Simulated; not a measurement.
Consider CdSe in the zinc blende structure (space group F-43m, No. 216; a = 6.196 Å). Axes: x, y, z lie along the cube axes.

Calculations: PBE, PAW, 420 eV (no spin-orbit coupling).

Perturbation: tensile biaxial strain of 3.00 % in the plane normal to [001], as in epitaxy on a mismatched substrate; the out-of-plane cell vector and the atoms relax.

What does the calculation give for the hole mass and ratio −ε⊥/ε∥ after the change?

The hole mass is 0.040 mₑ out of plane, 0.73 mₑ in plane (at Γ); the ratio −ε⊥/ε∥ comes out as 1.43.

The levels and masses belong to the bands next to the band gap. Effective masses come from finite differences of ±0.01 Å⁻¹. No phonon test of stability was made.
